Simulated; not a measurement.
Consider C in the diamond structure (space group Fd-3m, No. 227; a = 3.572 Å). Axes: x, y, z lie along the cube axes.

Computed with PBE, scalar-relativistic without spin-orbit coupling, earlier PAW set.

One thing is altered: the cell is compressed by 5.82 % along y with no lateral relaxation; the atoms relax in the strained cell.

**Question.** How does this affect the energy relative to the base and stress?

**Answer.** The energy rises by 67 meV/atom; the stress (xx, yy, zz, yz, xz, xy; compression positive) comes out as (10.53, 65.94, 10.53, 0.00, 0.00, 0.00) GPa.

Whether these cells are dynamically stable was not tested.
